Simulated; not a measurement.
Abridged output:

```
Pseudopotential: Sn, paw, valence charge 14
Pseudopotential: Si, paw, valence charge 4
Pseudopotential: O, paw, valence charge 6
Crystal: 12 atoms, lattice volume = 124.762 Å³
Basis set: ecut = 500 eV, 3127 PW (Γ), exchange–correlation on 96×96×540 points (64 copies of the dense FFT grid, shifted against one another)
Bands: 49, of which v1, the nominal top of the filled ones, is band 37 counted from 1 (36 counted from 0)
Symmetry: 12 space group operations
k-points: 42 of 338
Functional: x = r2scan, c = r2scan + rvv10(b = 11.95, C = 0.0093); τ floored in thin density (d = 2e-4 eV/Å³)
SCF iter   1: F=—  HF=-12504.320366 eV  |F-HF|=—  |Δ(HF+E_count)|=         —  Δρ=9.16e-3  dr2=2.03e-1  dr2_τ=7.89e-1  ethr=1.77e-3  ⟨swp⟩=11.6  Hψ=11939  notcnv=0  defer=59
SCF iter   2: F=—  HF=-12504.756404 eV  |F-HF|=—  |Δ(HF+E_count)|=   4.36e-1  Δρ=6.22e-3  dr2=3.50e-2  dr2_τ=3.59e-3  ethr=2.75e-4  ⟨swp⟩=3.4  Hψ=4354  notcnv=0  defer=240
SCF 1 converged in 10 iterations: F = -12504.751685 eV  dr2 = 7.23e-10
SCF converged after 10 iterations
Free energy (F): -12504.751685 eV
Internal energy: -12504.751685 eV  (E = F + TS)
E sigma→0 (E₀):  -12504.751685 eV
Fermi energy:    8.551315 eV
--- Forces (eV/Å), atoms counted from 1 ---
  atom   1  Sn    -0.00000000    -0.00000000     0.00000000
  atom   2  Si    -0.00000000    -0.00000000    -0.00103787
  atom   3  Si     0.00000000     0.00000000     0.00000000
  atom   4  Si     0.00000000     0.00000000     0.00103787
  atom   5  O      0.00000000    -0.00000000    -0.00031357
  atom   6  O     -0.00000000    -0.00000000     0.00286616
  atom   7  O      0.00000000    -0.00000000     0.00038130
  atom   8  O     -0.00000000    -0.00000000    -0.00160579
  atom   9  O      0.00000000     0.00000000     0.00160579
  atom  10  O      0.00000000     0.00000000    -0.00038130
  atom  11  O      0.00000000     0.00000000    -0.00286616
  atom  12  O      0.00000000     0.00000000     0.00031357
--- Stress (GPa, compression-positive) ---
       -0.011345       0.000000       0.000000
        0.000000      -0.011345      -0.000000
        0.000000       0.000000      -0.014146
  P = ⅓ Tr σ = -0.0123 GPa (-0.123 kbar)
```

Task: What was computed, and what are the main results?

Result: SnSi3O8 (space group P-3m1, No. 164), 12 atoms in the cell, with r2SCAN+rVV10 (PAW, no SOC). The last SCF converged to F = -12504.751685 eV, or -1042.0626 eV per atom, at a pressure of -0.01 GPa. The total energy compares only with runs of the same code, potentials and settings.

The crystal is hypothetical: CdI2-type layers with six-coordinate Si and Sn, in which one SnO2 layer follows every three SiO2 layers. It is neither quartz-like nor rutile-like, and this one ordered stacking does not stand for a random alloy. Relaxations keep the symmetry of their start, so a distortion to a lower symmetry or another phase is not found.
